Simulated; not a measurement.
A structure of MnP-type NiSi (1 1 0) on 3C silicon carbide (1 1 1) (film strained to the substrate, faces as cut) off equilibrium:

```yaml
crystal:
  lattice:
    - [5.36438, 0.00000, 0.02043]
    - [0.00000, 6.19426, -0.03470]
    - [-1.45781, -1.83721, 26.81534]
  atoms:
    - { symbol: C, position: [0.52601, 0.22410, 0.05983] }
    - { symbol: C, position: [0.51844, 0.72875, 0.05995] }
    - { symbol: C, position: [0.02468, 0.98329, 0.05818] }
    - { symbol: C, position: [0.01647, 0.48198, 0.06040] }
    - { symbol: C, position: [0.87440, 0.76267, 0.15368] }
    - { symbol: C, position: [0.87546, 0.26084, 0.15385] }
    - { symbol: C, position: [0.37455, 0.51062, 0.15382] }
    - { symbol: C, position: [0.37372, 0.01104, 0.15364] }
    - { symbol: C, position: [0.22903, 0.29454, 0.24825] }
    - { symbol: C, position: [0.22886, 0.79431, 0.24813] }
    - { symbol: C, position: [0.72833, 0.04469, 0.24806] }
    - { symbol: C, position: [0.72953, 0.54472, 0.24811] }
    - { symbol: C, position: [0.58393, 0.82972, 0.34226] }
    - { symbol: C, position: [0.58439, 0.33030, 0.34242] }
    - { symbol: C, position: [0.08388, 0.57957, 0.34262] }
    - { symbol: C, position: [0.08310, 0.07949, 0.34227] }
    - { symbol: C, position: [0.94028, 0.36505, 0.43712] }
    - { symbol: C, position: [0.93959, 0.86564, 0.43673] }
    - { symbol: C, position: [0.43734, 0.11628, 0.43574] }
    - { symbol: C, position: [0.43894, 0.61707, 0.43616] }
    - { symbol: C, position: [0.29076, 0.90362, 0.52999] }
    - { symbol: C, position: [0.29978, 0.40760, 0.53012] }
    - { symbol: C, position: [0.79938, 0.64614, 0.53004] }
    - { symbol: C, position: [0.78717, 0.14514, 0.53037] }
    - { symbol: Si, position: [0.67635, 0.47083, 0.03731] }
    - { symbol: Si, position: [0.68936, 0.96451, 0.03567] }
    - { symbol: Si, position: [0.19068, 0.23471, 0.03710] }
    - { symbol: Si, position: [0.17994, 0.72110, 0.03657] }
    - { symbol: Si, position: [0.03605, 0.00398, 0.13017] }
    - { symbol: Si, position: [0.03528, 0.50479, 0.13171] }
    - { symbol: Si, position: [0.53522, 0.75364, 0.13148] }
    - { symbol: Si, position: [0.53690, 0.25298, 0.13127] }
    - { symbol: Si, position: [0.39039, 0.53645, 0.22484] }
    - { symbol: Si, position: [0.38927, 0.03661, 0.22465] }
    - { symbol: Si, position: [0.89018, 0.28655, 0.22479] }
    - { symbol: Si, position: [0.89001, 0.78724, 0.22470] }
    - { symbol: Si, position: [0.74422, 0.07190, 0.31886] }
    - { symbol: Si, position: [0.74533, 0.57182, 0.31897] }
    - { symbol: Si, position: [0.24450, 0.82133, 0.31899] }
    - { symbol: Si, position: [0.24489, 0.32174, 0.31910] }
    - { symbol: Si, position: [0.09878, 0.60731, 0.41369] }
    - { symbol: Si, position: [0.09773, 0.10733, 0.41314] }
    - { symbol: Si, position: [0.60202, 0.35843, 0.41332] }
    - { symbol: Si, position: [0.60145, 0.85863, 0.41309] }
    - { symbol: Si, position: [0.45174, 0.14594, 0.50582] }
    - { symbol: Si, position: [0.46330, 0.64695, 0.50648] }
    - { symbol: Si, position: [0.94874, 0.89186, 0.50796] }
    - { symbol: Si, position: [0.95445, 0.38532, 0.50870] }
    - { symbol: Ni, position: [0.98481, 0.59661, 0.59251] }
    - { symbol: Ni, position: [0.17445, 0.23714, 0.64186] }
    - { symbol: Ni, position: [0.59700, 0.13611, 0.59077] }
    - { symbol: Ni, position: [0.63080, 0.77364, 0.63761] }
    - { symbol: Si, position: [0.39076, 0.47132, 0.59999] }
    - { symbol: Si, position: [0.77078, 0.14731, 0.66505] }
    - { symbol: Si, position: [0.93578, 0.55127, 0.67427] }
    - { symbol: Si, position: [0.26452, 0.90041, 0.59949] }
    - { symbol: Ni, position: [0.04053, 0.91782, 0.69720] }
    - { symbol: Ni, position: [0.18102, 0.61052, 0.75032] }
    - { symbol: Ni, position: [0.53370, 0.45084, 0.69316] }
    - { symbol: Ni, position: [0.67915, 0.13842, 0.74828] }
    - { symbol: Si, position: [0.45554, 0.82647, 0.71264] }
    - { symbol: Si, position: [0.76897, 0.51487, 0.76779] }
    - { symbol: Si, position: [0.97330, 0.92241, 0.78289] }
    - { symbol: Si, position: [0.25653, 0.23474, 0.72763] }
    - { symbol: Ni, position: [0.06110, 0.30357, 0.80521] }
    - { symbol: Ni, position: [0.20704, 0.98439, 0.85656] }
    - { symbol: Ni, position: [0.55765, 0.82150, 0.80004] }
    - { symbol: Ni, position: [0.70609, 0.51466, 0.85448] }
    - { symbol: Si, position: [0.48059, 0.20271, 0.82155] }
    - { symbol: Si, position: [0.80491, 0.88766, 0.87461] }
    - { symbol: Si, position: [0.98609, 0.29210, 0.89284] }
    - { symbol: Si, position: [0.28491, 0.60831, 0.83896] }
    - { symbol: Ni, position: [0.07942, 0.66566, 0.91522] }
    - { symbol: Ni, position: [0.23281, 0.33221, 0.96192] }
    - { symbol: Ni, position: [0.57897, 0.19351, 0.90564] }
    - { symbol: Ni, position: [0.71424, 0.87139, 0.95577] }
    - { symbol: Si, position: [0.50705, 0.55815, 0.93170] }
    - { symbol: Si, position: [0.30619, 0.97070, 0.94325] }
```

Method: PBE (plane waves to 420 eV, PAW). Spin–orbit coupling is left out; the runs are not spin-polarised. Its k-point mesh 5×4×1, Fermi–Dirac width 0.05 eV.

Problem. What forces act on the atoms (eV/Å, in the order given), and what is the pressure?

Solution. 
```json
[
 {"atom": "C1", "Fx": "0.344", "Fy": "0.129", "Fz": "0.540"},
 {"atom": "C2", "Fx": "-0.119", "Fy": "-0.179", "Fz": "0.439"},
 {"atom": "C3", "Fx": "0.367", "Fy": "0.026", "Fz": "0.534"},
 {"atom": "C4", "Fx": "-0.314", "Fy": "0.337", "Fz": "-0.113"},
 {"atom": "C5", "Fx": "0.008", "Fy": "0.022", "Fz": "0.233"},
 {"atom": "C6", "Fx": "0.010", "Fy": "0.070", "Fz": "0.234"},
 {"atom": "C7", "Fx": "-0.024", "Fy": "0.005", "Fz": "0.234"},
 {"atom": "C8", "Fx": "-0.005", "Fy": "0.050", "Fz": "0.300"},
 {"atom": "C9", "Fx": "0.007", "Fy": "0.049", "Fz": "-0.025"},
 {"atom": "C10", "Fx": "0.000", "Fy": "0.040", "Fz": "-0.068"},
 {"atom": "C11", "Fx": "-0.006", "Fy": "0.053", "Fz": "-0.062"},
 {"atom": "C12", "Fx": "-0.028", "Fy": "0.050", "Fz": "-0.106"},
 {"atom": "C13", "Fx": "-0.008", "Fy": "0.080", "Fz": "-0.075"},
 {"atom": "C14", "Fx": "0.005", "Fy": "0.006", "Fz": "-0.040"},
 {"atom": "C15", "Fx": "-0.033", "Fy": "0.021", "Fz": "-0.063"},
 {"atom": "C16", "Fx": "-0.012", "Fy": "0.042", "Fz": "-0.073"},
 {"atom": "C17", "Fx": "0.045", "Fy": "-0.144", "Fz": "-0.080"},
 {"atom": "C18", "Fx": "-0.129", "Fy": "0.056", "Fz": "-0.163"},
 {"atom": "C19", "Fx": "-0.067", "Fy": "0.018", "Fz": "-0.171"},
 {"atom": "C20", "Fx": "0.164", "Fy": "0.031", "Fz": "-0.090"},
 {"atom": "C21", "Fx": "-0.004", "Fy": "0.032", "Fz": "-0.667"},
 {"atom": "C22", "Fx": "0.051", "Fy": "0.131", "Fz": "-0.413"},
 {"atom": "C23", "Fx": "-0.334", "Fy": "0.282", "Fz": "-0.371"},
 {"atom": "C24", "Fx": "0.238", "Fy": "0.210", "Fz": "-0.472"},
 {"atom": "Si25", "Fx": "-0.434", "Fy": "0.256", "Fz": "-0.381"},
 {"atom": "Si26", "Fx": "-1.086", "Fy": "0.328", "Fz": "0.287"},
 {"atom": "Si27", "Fx": "-0.383", "Fy": "-1.437", "Fz": "-0.060"},
 {"atom": "Si28", "Fx": "0.121", "Fy": "0.104", "Fz": "-0.520"},
 {"atom": "Si29", "Fx": "0.022", "Fy": "0.001", "Fz": "-0.265"},
 {"atom": "Si30", "Fx": "-0.178", "Fy": "0.015", "Fz": "-0.237"},
 {"atom": "Si31", "Fx": "-0.100", "Fy": "0.001", "Fz": "-0.555"},
 {"atom": "Si32", "Fx": "0.180", "Fy": "-0.071", "Fz": "-0.485"},
 {"atom": "Si33", "Fx": "-0.045", "Fy": "-0.037", "Fz": "0.077"},
 {"atom": "Si34", "Fx": "0.006", "Fy": "0.013", "Fz": "0.091"},
 {"atom": "Si35", "Fx": "0.069", "Fy": "-0.037", "Fz": "0.066"},
 {"atom": "Si36", "Fx": "0.016", "Fy": "0.023", "Fz": "0.074"},
 {"atom": "Si37", "Fx": "0.051", "Fy": "-0.033", "Fz": "0.064"},
 {"atom": "Si38", "Fx": "0.018", "Fy": "-0.006", "Fz": "0.077"},
 {"atom": "Si39", "Fx": "0.014", "Fy": "0.007", "Fz": "0.110"},
 {"atom": "Si40", "Fx": "-0.008", "Fy": "-0.040", "Fz": "0.081"},
 {"atom": "Si41", "Fx": "0.120", "Fy": "0.033", "Fz": "-0.027"},
 {"atom": "Si42", "Fx": "0.125", "Fy": "-0.046", "Fz": "-0.100"},
 {"atom": "Si43", "Fx": "-0.116", "Fy": "-0.005", "Fz": "0.002"},
 {"atom": "Si44", "Fx": "-0.057", "Fy": "-0.081", "Fz": "-0.071"},
 {"atom": "Si45", "Fx": "0.163", "Fy": "0.001", "Fz": "-0.205"},
 {"atom": "Si46", "Fx": "-0.045", "Fy": "-0.058", "Fz": "0.454"},
 {"atom": "Si47", "Fx": "-0.009", "Fy": "-0.084", "Fz": "0.107"},
 {"atom": "Si48", "Fx": "-0.309", "Fy": "0.121", "Fz": "0.108"},
 {"atom": "Ni49", "Fx": "-0.325", "Fy": "0.015", "Fz": "0.457"},
 {"atom": "Ni50", "Fx": "-0.441", "Fy": "-0.093", "Fz": "0.297"},
 {"atom": "Ni51", "Fx": "-0.186", "Fy": "0.039", "Fz": "0.907"},
 {"atom": "Ni52", "Fx": "0.367", "Fy": "-0.270", "Fz": "0.142"},
 {"atom": "Si53", "Fx": "0.225", "Fy": "0.334", "Fz": "0.349"},
 {"atom": "Si54", "Fx": "-0.084", "Fy": "0.213", "Fz": "-0.295"},
 {"atom": "Si55", "Fx": "0.466", "Fy": "-0.153", "Fz": "0.041"},
 {"atom": "Si56", "Fx": "0.000", "Fy": "-0.590", "Fz": "0.824"},
 {"atom": "Ni57", "Fx": "0.135", "Fy": "0.262", "Fz": "-0.286"},
 {"atom": "Ni58", "Fx": "-0.280", "Fy": "0.197", "Fz": "-0.301"},
 {"atom": "Ni59", "Fx": "0.482", "Fy": "-0.011", "Fz": "-0.034"},
 {"atom": "Ni60", "Fx": "-0.299", "Fy": "-0.208", "Fz": "-0.032"},
 {"atom": "Si61", "Fx": "0.067", "Fy": "0.231", "Fz": "-0.042"},
 {"atom": "Si62", "Fx": "-0.033", "Fy": "0.199", "Fz": "-0.098"},
 {"atom": "Si63", "Fx": "0.012", "Fy": "-0.201", "Fz": "0.018"},
 {"atom": "Si64", "Fx": "-0.102", "Fy": "-0.180", "Fz": "0.292"},
 {"atom": "Ni65", "Fx": "0.283", "Fy": "0.042", "Fz": "-0.290"},
 {"atom": "Ni66", "Fx": "-0.242", "Fy": "0.015", "Fz": "0.155"},
 {"atom": "Ni67", "Fx": "0.347", "Fy": "-0.197", "Fz": "0.050"},
 {"atom": "Ni68", "Fx": "-0.383", "Fy": "-0.428", "Fz": "0.322"},
 {"atom": "Si69", "Fx": "-0.022", "Fy": "0.145", "Fz": "0.018"},
 {"atom": "Si70", "Fx": "-0.283", "Fy": "0.284", "Fz": "-0.406"},
 {"atom": "Si71", "Fx": "-0.068", "Fy": "-0.332", "Fz": "-0.110"},
 {"atom": "Si72", "Fx": "-0.124", "Fy": "-0.085", "Fz": "0.056"},
 {"atom": "Ni73", "Fx": "0.648", "Fy": "0.160", "Fz": "0.196"},
 {"atom": "Ni74", "Fx": "0.420", "Fy": "0.201", "Fz": "-0.852"},
 {"atom": "Ni75", "Fx": "0.397", "Fy": "-0.153", "Fz": "-0.323"},
 {"atom": "Ni76", "Fx": "0.201", "Fy": "-0.153", "Fz": "-0.595"},
 {"atom": "Si77", "Fx": "0.451", "Fy": "-0.028", "Fz": "0.597"},
 {"atom": "Si78", "Fx": "0.078", "Fy": "0.359", "Fz": "0.790"}
]
```

Pressure: 0.26 GPa.
